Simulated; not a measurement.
A bare Au wire along [110], 7 atoms a period, relaxed period 2.739 Å, atoms relaxed at each strain.

```json
[
 {"strain": "-0.015", "energy (meV a period)": "+26.1", "axial force (nN)": "-2.16"},
 {"strain": "+0.015", "energy (meV a period)": "+20.6", "axial force (nN)": "+1.53"}
]
```

These are PBE (plane waves to 420 eV, PAW) values and carry that method's errors. Mesh 1×1×22. No spin polarisation. Isolated but for its images some 11 Å away. An idealised model, cut from the bulk lattice. It keeps the symmetry and period of its start, so it need not be a minimum against all distortions. Values not marked SOC lack spin–orbit coupling. Buckling under compression is shut out by symmetry and the short period. Energies are free energies at a Fermi–Dirac width of 0.05 eV, from the unstrained cell.

Largest distance between nuclei across the axis 5.8 Å.

### Question
Work out the axial stiffness dF/dε in two ways, and what it means for a modulus.

### Answer
From the forces: (+1.53 − (-2.16))/0.030 = 123 nN. From the energies: (E₊ + E₋)/(ε² c) = 0.0467 eV/(0.015² × 2.739 Å) = 75.8 eV/Å = 121 nN. The two agree to within 2 %. A modulus needs an area, which is a convention at this size: a disc as wide as the nuclei (5.8 Å) gives 466 GPa, one 2.5 Å wider 227 GPa.
